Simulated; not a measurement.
Worked example: self-consistent single point of KVF3 (P4mm, 5 atoms in the cell) in the unnamed code.

Method: LDA (PW92), harder PAW files (source: dft) made with PBE (plane waves; the unnamed code).

```xyz
5
Lattice="4.1500 0.0000 0.0000 0.0000 4.1500 0.0000 0.0000 0.0000 4.1500" Properties=species:S:1:pos:R:3 pbc="T T T"
K      0.0000     0.0000     0.0500
V      2.0750     2.0750     2.0750
F      0.0000     2.0750     2.0750
F      2.0750     0.0000     2.0750
F      2.0750     2.0750     0.0000
```
Moments meant for the start (each program seeds them in its own way; μB, in the order of the atoms K V F F F): 0.0 2.0 0.0 0.0 0.0.

Reference input (self-consistent single point, DFT, LDA (PW92), plane waves, default PAW files made with PBE): basis.ecutwfc = 420 eV; kpoints.mp_grid.grid = 5 5 5; hamiltonian.xc = lda; hamiltonian.pseudopotentials = {kind: paw} (the program's default PAW files); magnetization.spin_polarized = true; scf.occupations.method = fermi_dirac; scf.occupations.width = 0.01 eV. This run's input differs from it in these lines:

Unnamed-code input:
```diff
@@ -13,3 +13,3 @@
 basis:
-  ecutwfc: 420.0 eV
+  ecutwfc: 1575.0 eV
 kpoints:
@@ -21,2 +21,3 @@
     kind: paw
+    source: dft
 magnetization:
```

Output (repeated stretches shortened):

```
SCF iter   1: F=—  HF=-6750.088253 eV  |F-HF|=—  |Δ(HF+E_count)|=         —  Δρ=1.62e-1 (↑1.62e-1 ↓1.07e-1)  dr2=4.14e1  dr2_m=1.77e0  M=3.000 μB ∫|m|=3.116 μB  β_m=0.30  ethr=3.10e-3  ⟨swp⟩=6.4  Hψ=4335  notcnv=0
Mixer restart at iter 1: flushing history
all-band conjugate gradients solve this SCF's bands
preconditioner: auto → Kerker (q_TF=auto, 2.507 Å⁻¹)
spin=Collinear: Kerker preconditioning applied to the charge; magnetization (m = ρ↑ − ρ↓) channel mixes plain (no charge-response kernel on spin).
   [... lines left out ...]
SCF iter  11: F=—  HF=-6742.255079 eV  |F-HF|=—  |Δ(HF+E_count)|=   3.83e-7  Δρ=6.25e-6 (↑6.13e-6 ↓6.25e-6)  dr2=1.02e-7  dr2_m=1.44e-10  M=3.000 μB ∫|m|=3.043 μB  β_m=0.96  ethr=3.51e-9  ⟨swp⟩=2.6  Hψ=1672  notcnv=0  defer=58
SCF iter  12: F=-6742.255079 eV  HF=-6742.255079 eV  |F-HF|=2.56e-9  |Δ(HF+E_count)|=   6.77e-8  Δρ=2.33e-6 (↑2.33e-6 ↓1.97e-6)  dr2=7.65e-9  dr2_m=1.24e-10  M=3.000 μB ∫|m|=3.043 μB  ethr=2.33e-10  ⟨swp⟩=8.6  Hψ=4391  notcnv=0
SCF 1 converged in 12 iterations: F = -6742.255079 eV  dr2 = 7.65e-9
Magnetization: 3.0000 μB (23.0000 up, 20.0000 down)
Absolute magnetization: 3.0486 μB (∫|ρ↑−ρ↓|, with the PAW one-centre terms)
Spin contamination: 0.0040 ħ² per cell (⟨S²⟩ above its minimum at these occupations)
Per-site moments (μB) at R_I (Å): [(0.0049972809138224715, 1.19598551672987), (2.196716928471748, 0.85593894375), (0.033510875627411056, 0.85593894375), (0.0335108756274104, 0.85593894375), (0.033527498995435785, 0.85593894375)]
Free energy (F): -6742.255079 eV
Internal energy: -6742.255079 eV  (E = F + TS)
E sigma→0 (E₀):  -6742.255079 eV
Fermi energy:    8.756210 eV
--- Forces (eV/Å), atoms counted from 1 ---
  atom   1  K     -0.00000000     0.00000000    -0.03449791
  atom   2  V      0.00000000     0.00000000     0.04013026
   [... lines left out ...]
  atom   5  F     -0.00000000     0.00000000     0.01246030
--- Stress (GPa, compression-positive) ---
       -6.808939       0.000000      -0.000000
        0.000000      -6.808939       0.000000
       -0.000000       0.000000      -6.808244
  P = ⅓ Tr σ = -6.8087 GPa (-68.087 kbar)
  The stress holds the Pulay correction. Without it, at fixed plane waves, as pw.x and ABINIT print it: P = -6.8126 GPa
```

The run converged in 12 iterations. Against the reference run the pressure hardly changes (-6.84 to -6.81 GPa), the largest force stays at 0.040 eV/Å, the gap on the mesh hardly changes (0.389 to 0.392 eV) and the size of the net moment stays at 0.60 μB/atom.

The starting cell comes from a database of computed structures (which also holds hypothetical and non-ambient phases and stackings), without a prior relaxation at this level. Its lattice was rescaled by up to half a per cent. One atom was moved a little off its site on purpose. With one magnetic atom in the cell only a parallel order is possible. The unnamed code's pressure includes its estimate of the finite-basis (Pulay) stress.

Cost on one core of a shared machine: roughly 60 s.
